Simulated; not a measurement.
This concerns the energy change from cell B to cell A (1 O replaced by N). Reaction: cell B + 1/2 N2 (gas) → cell A + 1/2 O2 (gas). The sign is products less reactants.

Cell A: a cell of composition Al48NO71, 3.86 g/cm³, with a, b and their angle held at those of Al2O3 (corundum, R-3c); spin state with PBE: net moment 1.0 μB a cell, k-point mesh 3×3×2.
```xyz
120
Lattice="9.6175 0.0000 -0.0127 -4.8087 8.3290 0.0127 -0.0173 0.0100 13.1364" Properties=species:S:1:pos:R:3 pbc="T T T"
Al    -0.0015    -0.0030     1.9414
Al     2.4037     1.3854     2.4323
Al    -0.0037     2.7764     0.2540
Al    -0.0072     2.7732     4.1360
Al     2.4401     1.3447     6.3240
Al     0.0050     2.7736     6.8277
Al     0.0012    -0.0001     4.6233
Al    -0.0284    -0.0060     8.5136
Al    -0.0311     2.7865    10.7127
Al    -0.0218     0.0113    11.1961
Al     2.3289     1.4089     8.9952
Al     2.3824     1.3977    12.8872
O      3.3366    -0.0072     3.2687
O      3.8743     1.3867     1.0859
O     -1.6700     2.8870     3.2848
O      1.6655     2.6619     1.0972
O      0.7392     1.2772     3.2896
O      1.6658     0.1119     1.0915
O      0.8949     1.3704     7.6692
O      1.5028     2.7714     5.5124
O      3.1238     0.0837     7.6503
O     -0.7295     4.0459     5.4760
N      3.1478     2.6987     7.6595
O     -0.7318     1.5035     5.4719
O     -1.4972     2.7876    12.0469
O      1.4445     0.0074     9.8549
O      0.7100     1.5093    12.0508
O     -0.7629     1.2831     9.8608
O      0.7096     4.0643    12.0577
O      1.6295     2.9062     9.8869
Al    -2.4086     4.1612     1.9458
Al    -0.0009     5.5479     2.4430
Al    -2.4088     6.9396     0.2543
Al    -2.4036     6.9390     4.1361
Al    -0.0005     5.5518     6.3260
Al    -2.4154     6.9248     6.8186
Al    -2.4028     4.1662     4.6270
Al    -2.4119     4.1690     8.5170
Al    -2.4250     6.9533    10.7089
Al    -2.4281     4.1784    11.1999
Al    -0.0215     5.5663     9.0097
Al    -0.0231     5.5641    12.8986
O      0.9325     4.1574     3.2965
O      1.4687     5.5501     1.1025
O      5.5442     7.0526     3.2784
O     -0.7388     6.8260     1.0982
O     -1.6695     5.4361     3.2898
O     -0.7398     4.2759     1.1041
O     -1.4780     5.5509     7.6686
O     -0.9317     6.9332     5.4713
O      0.7244     4.2860     7.6751
O     -3.1402     8.2070     5.4772
O      0.7236     6.8356     7.6666
O     -3.1431     5.6637     5.4787
O     -3.8974     6.9511    12.0538
O     -0.9536     4.1776     9.8613
O     -1.6897     5.6782    12.0500
O     -3.1557     5.4519     9.8626
O     -1.6878     8.2311    12.0426
O     -0.7564     7.0703     9.8603
Al     4.8081    -0.0017     1.9290
Al     7.2146     1.3854     2.4208
Al     4.8035     2.7765     0.2383
Al     4.8095     2.7657     4.1099
Al     7.2158     1.3879     6.3098
Al     4.8312     2.7989     6.7752
Al     4.8132    -0.0104     4.6067
Al     4.7840     0.0144     8.4917
Al     4.7852     2.7899    10.6893
Al     4.7897     0.0036    11.1835
Al     7.1927     1.3988     8.9934
Al     7.1895     1.3965    12.8764
O      3.3380     8.3281     3.2822
O      8.6826     1.3865     1.0849
O      3.1387     2.8875     3.2774
O      6.4740     2.6604     1.0805
O      5.5494     1.2700     3.2617
O      6.4747     0.1106     1.0789
O      5.7340     1.3937     7.6444
O      6.2874     2.7767     5.4568
O      7.9306     0.1188     7.6509
O      4.0831     4.0622     5.4511
O      7.9424     2.6678     7.6529
O      4.0866     1.4875     5.4325
O      3.3158     2.7853    12.0421
O      6.2530     0.0146     9.8435
O      5.5187     1.5096    12.0230
O      4.0331     1.3105     9.8071
O      5.5245     4.0607    12.0377
O      6.4553     2.9009     9.8413
Al     2.4046     4.1615     1.9447
Al     4.8068     5.5513     2.4321
Al     2.4010     6.9371     0.2499
Al     2.4083     6.9387     4.1323
Al     4.8019     5.5612     6.3208
Al     2.3921     6.9480     6.8152
Al     2.4080     4.1624     4.6301
Al     2.3927     4.2068     8.5442
Al     2.3852     6.9545    10.7051
Al     2.3749     4.1713    11.2094
Al     4.7996     5.5625     8.9986
Al     4.7886     5.5618    12.8873
O      5.7411     4.1603     3.2717
O      6.2785     5.5515     1.0892
O      0.7384     7.0495     3.2852
O      4.0703     6.8264     1.0939
O      3.1388     5.4380     3.2818
O      4.0701     4.2762     1.0916
O      3.3301     5.5820     7.6698
O      3.8751     6.9454     5.4696
O      5.5535     4.2983     7.6497
O      1.6705     8.2152     5.4709
O      5.5350     6.8336     7.6597
O      1.6690     5.6643     5.4781
O      0.9109     6.9495    12.0474
O      3.8609     4.1906     9.8685
O      3.1168     5.6755    12.0477
O      1.6454     5.4567     9.8626
O      3.1183     8.2246    12.0424
O      4.0521     7.0621     9.8535
```

Cell B: a cell of composition Al48O72, 3.87 g/cm³, unstrained Al2O3 (corundum, R-3c) at its PBE lattice; spin state with PBE: run without spin, k-point mesh 3×3×2.
```
CELL_PARAMETERS angstrom
      9.61749     0.00000     0.00000
     -4.80874     8.32899     0.00000
      0.00000     0.00000    13.12345
ATOMIC_POSITIONS crystal
  Al 0.00000 0.00000 0.14790
  Al 0.33333 0.16667 0.18543
  Al 0.16667 0.33333 0.01877
  Al 0.16667 0.33333 0.31457
  Al 0.33333 0.16667 0.48123
  Al 0.16667 0.33333 0.51877
  Al 0.00000 0.00000 0.35210
  Al 0.00000 0.00000 0.64790
  Al 0.16667 0.33333 0.81457
  Al 0.00000 0.00000 0.85210
  Al 0.33333 0.16667 0.68543
  Al 0.33333 0.16667 0.98123
  O  0.34693 0.00000 0.25000
  O  0.48640 0.16667 0.08333
  O  0.00000 0.34693 0.25000
  O  0.33333 0.31974 0.08333
  O  0.15307 0.15307 0.25000
  O  0.18026 0.01360 0.08333
  O  0.18026 0.16667 0.58333
  O  0.31974 0.33333 0.41667
  O  0.33333 0.01360 0.58333
  O  0.16667 0.48640 0.41667
  O  0.48640 0.31974 0.58333
  O  0.01360 0.18026 0.41667
  O  0.01360 0.33333 0.91667
  O  0.15307 0.00000 0.75000
  O  0.16667 0.18026 0.91667
  O  0.00000 0.15307 0.75000
  O  0.31974 0.48640 0.91667
  O  0.34693 0.34693 0.75000
  Al 0.00000 0.50000 0.14790
  Al 0.33333 0.66667 0.18543
  Al 0.16667 0.83333 0.01877
  Al 0.16667 0.83333 0.31457
  Al 0.33333 0.66667 0.48123
  Al 0.16667 0.83333 0.51877
  Al 0.00000 0.50000 0.35210
  Al 0.00000 0.50000 0.64790
  Al 0.16667 0.83333 0.81457
  Al 0.00000 0.50000 0.85210
  Al 0.33333 0.66667 0.68543
  Al 0.33333 0.66667 0.98123
  O  0.34693 0.50000 0.25000
  O  0.48640 0.66667 0.08333
  O  0.00000 0.84693 0.25000
  O  0.33333 0.81974 0.08333
  O  0.15307 0.65307 0.25000
  O  0.18026 0.51360 0.08333
  O  0.18026 0.66667 0.58333
  O  0.31974 0.83333 0.41667
  O  0.33333 0.51360 0.58333
  O  0.16667 0.98640 0.41667
  O  0.48640 0.81974 0.58333
  O  0.01360 0.68026 0.41667
  O  0.01360 0.83333 0.91667
  O  0.15307 0.50000 0.75000
  O  0.16667 0.68026 0.91667
  O  0.00000 0.65307 0.75000
  O  0.31974 0.98640 0.91667
  O  0.34693 0.84693 0.75000
  Al 0.50000 0.00000 0.14790
  Al 0.83333 0.16667 0.18543
  Al 0.66667 0.33333 0.01877
  Al 0.66667 0.33333 0.31457
  Al 0.83333 0.16667 0.48123
  Al 0.66667 0.33333 0.51877
  Al 0.50000 0.00000 0.35210
  Al 0.50000 0.00000 0.64790
  Al 0.66667 0.33333 0.81457
  Al 0.50000 0.00000 0.85210
  Al 0.83333 0.16667 0.68543
  Al 0.83333 0.16667 0.98123
  O  0.84693 0.00000 0.25000
  O  0.98640 0.16667 0.08333
  O  0.50000 0.34693 0.25000
  O  0.83333 0.31974 0.08333
  O  0.65307 0.15307 0.25000
  O  0.68026 0.01360 0.08333
  O  0.68026 0.16667 0.58333
  O  0.81974 0.33333 0.41667
  O  0.83333 0.01360 0.58333
  O  0.66667 0.48640 0.41667
  O  0.98640 0.31974 0.58333
  O  0.51360 0.18026 0.41667
  O  0.51360 0.33333 0.91667
  O  0.65307 0.00000 0.75000
  O  0.66667 0.18026 0.91667
  O  0.50000 0.15307 0.75000
  O  0.81974 0.48640 0.91667
  O  0.84693 0.34693 0.75000
  Al 0.50000 0.50000 0.14790
  Al 0.83333 0.66667 0.18543
  Al 0.66667 0.83333 0.01877
  Al 0.66667 0.83333 0.31457
  Al 0.83333 0.66667 0.48123
  Al 0.66667 0.83333 0.51877
  Al 0.50000 0.50000 0.35210
  Al 0.50000 0.50000 0.64790
  Al 0.66667 0.83333 0.81457
  Al 0.50000 0.50000 0.85210
  Al 0.83333 0.66667 0.68543
  Al 0.83333 0.66667 0.98123
  O  0.84693 0.50000 0.25000
  O  0.98640 0.66667 0.08333
  O  0.50000 0.84693 0.25000
  O  0.83333 0.81974 0.08333
  O  0.65307 0.65307 0.25000
  O  0.68026 0.51360 0.08333
  O  0.68026 0.66667 0.58333
  O  0.81974 0.83333 0.41667
  O  0.83333 0.51360 0.58333
  O  0.66667 0.98640 0.41667
  O  0.98640 0.81974 0.58333
  O  0.51360 0.68026 0.41667
  O  0.51360 0.83333 0.91667
  O  0.65307 0.50000 0.75000
  O  0.66667 0.68026 0.91667
  O  0.50000 0.65307 0.75000
  O  0.81974 0.98640 0.91667
  O  0.84693 0.84693 0.75000
```

Reference: an isolated O2 molecule (triplet) in a box of 11 × 11 × 13 Å.

Reference: an isolated N2 molecule (singlet) in a box of 11 × 11 × 13 Å.

Plane-wave PAW calculations with the program, its default PAW set, cutoff 420 eV, 500 eV for r2SCAN. The structures are at rest with PBE, within the held lattices; other levels are single points on them. Neutral cells; Fermi-Dirac smearing of at most 0.05 eV in the solids, energies taken to zero width. The lattices are those relaxed with PBE or held as stated, so at other levels the solids can be strained, which adds to the spread. Larger cells are relaxed from a start prepared with the learned potential CHGNet, on a coarser mesh till forces fall under 0.03 eV/Å, which some starts already meet. A dispersion term (D3(BJ), or D4 for r2SCAN) was computed beside these levels and is taken off wherever the name lacks it. The PAW files were made for PBE and serve at the other functionals too. Space groups of crystals are read within 0.01 Å. Static lattices, no vibrational contributions. The structures are the rest points that the relaxations reached, not proven lowest. No search over spin orders was made beyond those shown. No correction for cell size. Cell A has symmetry C2 within 0.02 Å and got no random move, so less symmetric positions, which may lie lower, weren't tried. Cell B has symmetry R-3c within 0.02 Å and got no random move, so less symmetric positions, which may lie lower, weren't tried.

**Question.** Predict the value from PBE.

**Answer.** 5.50 eV, for cell B + 1/2 N2 (gas) → cell A + 1/2 O2 (gas).

**Question.** What do the other levels give, and how wide is the spread?

**Answer.** 
```json
[
 {"Level": "r2SCAN", "value (eV)": "5.56", "less PBE": "0.06"}
]
```

The levels shown span 0.06 eV, from PBE (5.50) to r2SCAN (5.56).
